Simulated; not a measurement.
The reference is C in the diamond structure (space group Fd-3m, No. 227).

```yaml
crystal:
  lattice:
    - [0.00000, 1.78014, 1.78014]
    - [1.78014, 0.00000, 1.78014]
    - [1.78014, 1.78014, 0.00000]
  atoms:
    - { symbol: C, position: [0.00000, 0.00000, 0.00000] }
    - { symbol: C, position: [0.25000, 0.25000, 0.25000] }
```

Cartesian axes are those of the cell as printed.

The values are results of DFT with r2SCAN, PAW potentials and a 500 eV plane-wave cutoff, without spin-orbit coupling, not measurements.

Base values:

- Pressure: 0.0 kbar
- Band gap: 4.36 eV
- Smallest direct gap: 5.90 eV
- Valence-band top at Γ: 0.00, 0.00, 0.00 eV

The change: tensor shear ε_yz = −3.57 % (engineering shear γ = -0.0714); the atoms relax in the strained cell.

Estimate the effect on the pressure.

The pressure (mean of the normal stresses, compression positive) goes from zero to 25.8 kbar.

Predict the new band gap.

The band gap drops by 0.846 eV, from 4.36 eV to 3.52 eV.

How does this affect the smallest direct gap?

The smallest direct gap shrinks by 1.141 eV (5.90 eV → 4.75 eV).

Predict the new valence-band top at Γ.

The valence-band top at Γ (three highest levels, from the VBM) goes from 0.00, 0.00, 0.00 eV to 0.00, -0.16, -0.21 eV.

No phonon test of stability was made.
